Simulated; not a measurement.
Start of a relaxation of Zn(O,S) alloy cell Zn8O5S3 (wurtzite start), prepared with a machine-learned potential:

```yaml
crystal:
  lattice:
    - [6.99753, 0.00296, 0.00148]
    - [0.00257, 6.05109, 0.00091]
    - [0.00121, 0.00086, 5.64522]
  atoms:
    - { symbol: Zn, position: [0.97176, 0.36314, 0.96057] }
    - { symbol: Zn, position: [0.52839, 0.30701, 0.02511] }
    - { symbol: Zn, position: [0.22543, 0.80290, 0.02483] }
    - { symbol: Zn, position: [0.77332, 0.85950, 0.02354] }
    - { symbol: Zn, position: [0.27263, 0.14819, 0.46205] }
    - { symbol: Zn, position: [0.72718, 0.14846, 0.52050] }
    - { symbol: Zn, position: [0.50549, 0.65553, 0.45591] }
    - { symbol: Zn, position: [0.99638, 0.71349, 0.51634] }
    - { symbol: S, position: [0.99098, 0.34767, 0.37894] }
    - { symbol: O, position: [0.50933, 0.32203, 0.37814] }
    - { symbol: O, position: [0.25170, 0.82120, 0.37914] }
    - { symbol: O, position: [0.74779, 0.84088, 0.38104] }
    - { symbol: S, position: [0.24731, 0.16102, 0.87642] }
    - { symbol: O, position: [0.75329, 0.16081, 0.87604] }
    - { symbol: S, position: [0.51100, 0.66287, 0.87477] }
    - { symbol: O, position: [0.98804, 0.68530, 0.87465] }
```

Computed with PBE (plane waves to 420 eV, PAW). Scalar-relativistic, without spin–orbit coupling. Its k-point mesh 3×4×4, Fermi–Dirac width 0.01 eV.

Held fixed: nothing of the cell; free forces relaxed under 0.03 eV/Å.

Problem. What does it relax into, and how much energy is released?

Solution. The energy falls by 0.021 eV, and the end has space group P1.

```yaml
crystal:
  lattice:
    - [6.96232, 0.01630, 0.00042]
    - [0.01410, 6.03349, 0.00344]
    - [0.00034, 0.00321, 5.65814]
  atoms:
    - { symbol: Zn, position: [0.97203, 0.36281, 0.96008] }
    - { symbol: Zn, position: [0.52543, 0.30609, 0.02341] }
    - { symbol: Zn, position: [0.22782, 0.80474, 0.02337] }
    - { symbol: Zn, position: [0.77393, 0.85926, 0.02505] }
    - { symbol: Zn, position: [0.27103, 0.14877, 0.46171] }
    - { symbol: Zn, position: [0.72644, 0.15076, 0.52245] }
    - { symbol: Zn, position: [0.50444, 0.65518, 0.46097] }
    - { symbol: Zn, position: [0.99880, 0.71000, 0.51907] }
    - { symbol: S, position: [0.98945, 0.34665, 0.37378] }
    - { symbol: O, position: [0.50662, 0.32242, 0.37576] }
    - { symbol: O, position: [0.25216, 0.82311, 0.37638] }
    - { symbol: O, position: [0.74827, 0.84206, 0.38246] }
    - { symbol: S, position: [0.24611, 0.15990, 0.87177] }
    - { symbol: O, position: [0.75326, 0.16130, 0.87751] }
    - { symbol: S, position: [0.51369, 0.66251, 0.87756] }
    - { symbol: O, position: [0.99051, 0.68445, 0.87669] }
```
